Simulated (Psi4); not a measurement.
Psi4 1.11, R2SCAN/def2-svp: C[SiH2]C[CH2][Al]([OH])[OH], 18 atoms. The geometry is a generated start, not checked to be a minimum at this level.

```yaml
task: gradient
method: r2scan
basis: def2-svp
memory: 7 GB
scf_type: df (default)
guess: auto, which took SAD (default)
diis_max_vecs: 10 (default)
scf_initial_accelerator: adiis (default)
e_convergence: 1e-08 (default)
d_convergence: 1e-08 (default)
basis functions (reference run): 161
grid points (reference run): 3245288
```

```xyz
18

Si     1.9530    -0.4148    -0.8167
C      2.8320     0.1620     0.7660
C      0.1101    -0.7466    -0.4620
C     -0.6487     0.5415    -0.1395
Al    -2.6132     0.2857     0.2081
O     -3.2375    -1.2358     0.1058
O     -3.4655     1.6460     0.5800
H      2.5973    -1.6408    -1.3095
H      2.0620     0.6309    -1.8441
H      2.2744     0.9400     1.2800
H      3.8159     0.5634     0.5389
H      2.9697    -0.6594     1.4650
H     -0.3477    -1.2309    -1.3252
H      0.0040    -1.4485     0.3671
H     -0.2064     1.0323     0.7308
H     -0.5358     1.2559    -0.9603
H     -3.6040    -2.1022     0.0177
H     -3.9594     2.4213     0.7979
```
Charge 0, spin multiplicity 1.

Yardstick: the run with dft_radial_points = 200, dft_spherical_points = 974, dft_pruning_scheme = none (default), which is not proven converged either. Each setting ran once; only counts and results are compared.

Settings tried, all else as in the reference:
- dft_radial_points = 75 (default), dft_spherical_points = 302 (default), dft_pruning_scheme = robust
- dft_radial_points = 75 (default), dft_spherical_points = 434
- dft_radial_points = 99, dft_spherical_points = 590, dft_pruning_scheme = robust
- dft_radial_points = 35, dft_spherical_points = 110
- dft_radial_points = 50, dft_spherical_points = 194
- dft_radial_points = 75 (default), dft_spherical_points = 302 (default)
- dft_radial_points = 150, dft_spherical_points = 770
- dft_radial_points = 25, dft_spherical_points = 50
- dft_radial_points = 99, dft_spherical_points = 590, dft_pruning_scheme = treutler
- dft_radial_points = 99, dft_spherical_points = 590
- dft_radial_points = 75 (default), dft_spherical_points = 302 (default), dft_pruning_scheme = treutler

Task: Which settings reproduce the reference to 1.0 meV/atom in energy, 10 meV/Å in forces (largest component)?

Result: Within it: dft_radial_points = 150, dft_spherical_points = 770; dft_radial_points = 99, dft_spherical_points = 590, dft_pruning_scheme = robust; dft_radial_points = 99, dft_spherical_points = 590. At the edge (between 0.75 and 1.33 times the tolerance): dft_radial_points = 75 (default), dft_spherical_points = 434. Outside: dft_radial_points = 75 (default), dft_spherical_points = 302 (default); dft_radial_points = 75 (default), dft_spherical_points = 302 (default), dft_pruning_scheme = robust; dft_radial_points = 35, dft_spherical_points = 110; dft_radial_points = 50, dft_spherical_points = 194; dft_radial_points = 75 (default), dft_spherical_points = 302 (default), dft_pruning_scheme = treutler; dft_radial_points = 99, dft_spherical_points = 590, dft_pruning_scheme = treutler; dft_radial_points = 25, dft_spherical_points = 50.

```csv
setting,grid points,energy against the reference,difference in forces (largest component)
the reference,3245288,—,—
"dft_radial_points = 150, dft_spherical_points = 770",1936807,+0.0021 meV/atom,0.98 meV/Å
"dft_radial_points = 99, dft_spherical_points = 590, dft_pruning_scheme = robust",686198,+0.076 meV/atom,6.8 meV/Å
"dft_radial_points = 99, dft_spherical_points = 590",983356,+0.077 meV/atom,7.1 meV/Å
"dft_radial_points = 75 (default), dft_spherical_points = 434",550938,under 0.001 meV/atom,10 meV/Å
"dft_radial_points = 75 (default), dft_spherical_points = 302 (default)",383767,+0.024 meV/atom,26 meV/Å
"dft_radial_points = 75 (default), dft_spherical_points = 302 (default), dft_pruning_scheme = robust",262285,+0.031 meV/atom,26 meV/Å
"dft_radial_points = 35, dft_spherical_points = 110",66511,+4.6 meV/atom,71 meV/Å
"dft_radial_points = 50, dft_spherical_points = 194",167009,+4.8 meV/atom,75 meV/Å
"dft_radial_points = 75 (default), dft_spherical_points = 302 (default), dft_pruning_scheme = treutler",210013,+3.6 meV/atom,240 meV/Å
"dft_radial_points = 99, dft_spherical_points = 590, dft_pruning_scheme = treutler",509510,+4.1 meV/atom,240 meV/Å
"dft_radial_points = 25, dft_spherical_points = 50",21657,+41 meV/atom,680 meV/Å
```

Total energies are compared; such shifts often cancel in part in energy differences. The gradients leave out the derivatives of the grid weights. The tolerance is a choice made for this comparison.
